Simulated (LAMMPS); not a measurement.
Symmetric tilt boundaries about [001] in Ni (fcc) at 0 K, each the lowest of many starting structures.

All values are model results, not measurements: classical force field (static), pair style meam, file Ni.meam; code LAMMPS.

```json
[
 {"rotation (°)": "22.6", "energy": "1.77 J/m²", "Σ": "13", "excess volume": "0.39 Å", "plane": "(510)"},
 {"rotation (°)": "28.1", "energy": "1.38 J/m²", "Σ": "17", "excess volume": "0.36 Å", "plane": "(410)"},
 {"rotation (°)": "36.9", "energy": "1.35 J/m²", "Σ": "5", "excess volume": "0.43 Å", "plane": "(310)"},
 {"rotation (°)": "53.1", "energy": "1.17 J/m²", "Σ": "5", "excess volume": "0.39 Å", "plane": "(210)"}
]
```

Caution (rows 22.6; 28.1; 36.9): the lowest energy was reached by only one start, so a lower structure may have been missed. This is likeliest for row 22.6, which lies well above the others: take its energy as an upper bound, not as a trend with angle.
